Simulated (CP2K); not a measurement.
# Short convergence ladders for zinc-blende BN (one atom displaced, which lowers the symmetry to R3m; 2 atoms in the cell)

```xyz
2
Lattice="2.5434 0.0000 0.0000 1.2717 2.2027 0.0000 1.2717 0.7342 2.0767" Properties=species:S:1:pos:R:3 pbc="T T T"
B      0.0408     0.0236     0.0167
N      1.2717     0.7342     0.5192
```

Base method: PBE, GPW, DZVP-MOLOPT-SR-GTH basis, GTH-PBE potentials (GTH_POTENTIALS) in CP2K.

Base settings: CUTOFF = 400 Ry; REL_CUTOFF = 60 Ry; SMEAR/METHOD = FERMI_DIRAC; ELECTRONIC_TEMPERATURE = 232.09 K; KPOINTS/SCHEME = MONKHORST-PACK 4 4 4; GAMMA_CENTERED = T; XC_FUNCTIONAL = PBE; B/BASIS_SET = DZVP-MOLOPT-SR-GTH-q3; B/POTENTIAL = GTH-PBE-q3; N/BASIS_SET = DZVP-MOLOPT-SR-GTH-q5.

Core times come from one kind of shared machine, to one figure; runs under 30 s give none.

**The setting basis**

Level of the last step: DFT PBE, GPW, TZV2P-MOLOPT-PBE-GTH basis, GTH-PBE potentials (POTENTIAL_UZH). The two pob rows are all-electron GAPW runs, and the two MOLOPT-SR rows use GTH_POTENTIALS, so differences between rows hold more than the basis.

Moved along: B/BASIS_SET, N/BASIS_SET, METHOD, B/POTENTIAL, N/POTENTIAL.

The second cell is the first with its lattice scaled by 0.98.

The mesh stays at the base's, so the ladder's end is converged at best in this setting alone.

The sets are ordered by size and need not be nested.

Only quantities that move along the ladder and can be compared are tabulated.

| basis (functions) | energy of the compressed cell less the first (meV/atom) | pressure (GPa) | largest difference of a force vector from the last step's (eV/Å) | core time / last (rough) |
|---|---|---|---|---|
| SZV-MOLOPT-SR-GTH-q3; SZV-MOLOPT-SR-GTH-q5 (8) | 88.75 | 26.70 | 0.560 | – |
| DZVP-MOLOPT-PBE-GTH-q3; DZVP-MOLOPT-PBE-GTH-q5 (26) | 52.78 | 11.45 | 0.027 | 0.4 |
| DZVP-MOLOPT-SR-GTH-q3; DZVP-MOLOPT-SR-GTH-q5 (26) | 53.41 | 11.80 | 0.032 | – |
| pob-DZVP-rev2 (28) | 47.68 | 8.90 | 0.052 | 0.3 |
| TZVP-MOLOPT-PBE-GTH-q3; TZVP-MOLOPT-PBE-GTH-q5 (34) | 52.56 | 11.43 | 0.017 | – |
| pob-TZVP-rev2 (36) | 53.71 | 11.90 | 0.020 | – |
| TZV2P-MOLOPT-PBE-GTH-q3; TZV2P-MOLOPT-PBE-GTH-q5 (58) | 51.98 | 11.16 | 0.000 | 1 |

Coarsest basis (functions) that holds the forces within 0.01 eV/Å: not settled: the last two steps still differ by 0.020 eV/Å, over half the tolerance, so the ladder does not show it.

Coarsest basis (functions) that holds the energy of the compressed cell less the first within 2 meV/atom: not settled: the last two steps still differ by 1.7 meV/atom, over half the tolerance, so the ladder does not show it.

Coarsest basis (functions) that holds the pressure within 1 GPa: not settled: the last two steps still differ by 0.74 GPa, over half the tolerance, so the ladder does not show it.

**The setting rel cutoff**

The mesh stays at the base's, so the ladder's end is converged at best in this setting alone.

Only quantities that move along the ladder and can be compared are tabulated.

```csv
REL_CUTOFF,free energy less the last step's (meV/atom),pressure (GPa),largest difference of a force vector from the last step's (eV/Å)
10 Ry,-427.73,33.31,0.181
20 Ry,-13.79,13.43,0.017
30 Ry,-0.84,11.95,0.002
40 Ry,0.00,11.80,0.000
50 Ry,0.00,11.80,0.000
60 Ry,0.00,11.80,0.000
80 Ry,0.00,11.80,0.000
100 Ry,0.00,11.80,0.000
```

Coarsest REL_CUTOFF that holds the forces within 0.01 eV/Å of the last step, with all finer ones: 30 Ry; the step before is off by 0.017 eV/Å.

Coarsest REL_CUTOFF that holds the pressure within 0.5 GPa of the last step, with all finer ones: 30 Ry; the step before is off by 1.6 GPa.

Coarsest REL_CUTOFF that holds the free energy within 0.5 meV/atom of the last step, with all finer ones: 40 Ry; the step before is off by 0.84 meV/atom.

On the base run: the starting cell has typed, rounded lattice constants, without a prior relaxation at this level. Its lattice was rescaled by up to half a per cent. One atom was moved a little off its site on purpose. Values carry the incompleteness of an atom-centred basis. In the base run, with a pressure of about 12 GPa the cell is away from its equilibrium volume at this level. In the base run, forces exceed 1 eV/Å. A gap is left out here, as mesh or smearing make it unsure.
